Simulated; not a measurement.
A computed series for C: element substitutions

The parent structure is C in the diamond structure (space group Fd-3m, No. 227; a = 3.554 Å).

Each row replaces one element on all its sites; cell and atoms are relaxed.

Levels (PAW): PBEsol (420 eV, no spin-orbit coupling); r2SCAN (500 eV, no spin-orbit coupling).

Band gaps by level, all at the geometries relaxed with PBEsol:

```csv
case,PBEsol,r2SCAN
base,4.03 eV,4.38 eV
C → Ge,zero,0.35 eV
C → Si,0.47 eV,0.76 eV
C → S,zero,zero
```

Single points use the geometry relaxed with PBEsol. No phonon test of stability was made. As relaxed here, S is a hypothetical phase, not in the database extracts checked. The zero or small gap of Ge can change with the level of theory.
